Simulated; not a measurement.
We consider BaCd2P2 (P-3m1, No. 164, 5 atoms in the cell; start mp-8279), described by PBEsol (PAW).

Numerical settings: plane-wave cutoff 500 eV, 12×12×6 k mesh (along the axes of the cell as run), Fermi–Dirac smearing 0.05 eV, scalar-relativistic PAW data made under PBE.

Cell (relaxed at this level):

```cif
data_BaCd2P2
_chemical_formula_sum 'Ba1 Cd2 P2'
_space_group_name_H-M_alt 'P 1'
_space_group_IT_number 1
_cell_length_a 4.36808
_cell_length_b 4.36808
_cell_length_c 7.46776
_cell_angle_alpha 90.000
_cell_angle_beta 90.000
_cell_angle_gamma 120.000
loop_
_space_group_symop_operation_xyz
  'x, y, z'
loop_
_atom_site_label
_atom_site_type_symbol
_atom_site_fract_x
_atom_site_fract_y
_atom_site_fract_z
_atom_site_occupancy
Ba1 Ba 0.00000 0.00000 0.00000 1
Cd1 Cd 0.66667 0.33333 0.36863 1
Cd2 Cd 0.33333 0.66667 0.63137 1
P1 P 0.66667 0.33333 0.73481 1
P2 P 0.33333 0.66667 0.26519 1
```

**Question.** What does this level give for the band gap?

**Answer.** 
band gap: 0.77 eV (on the SCF k mesh)

Note: the relaxation could not lower the start's symmetry, so the cell can be a saddle point above a distorted one.

Spin–orbit coupling is not included.

Static lattice: no zero-point or thermal effects.

Cost on a shared machine: roughly 3.0 core-minutes.

A start named mp-… is a Materials Project structure, which need not be a measured phase.
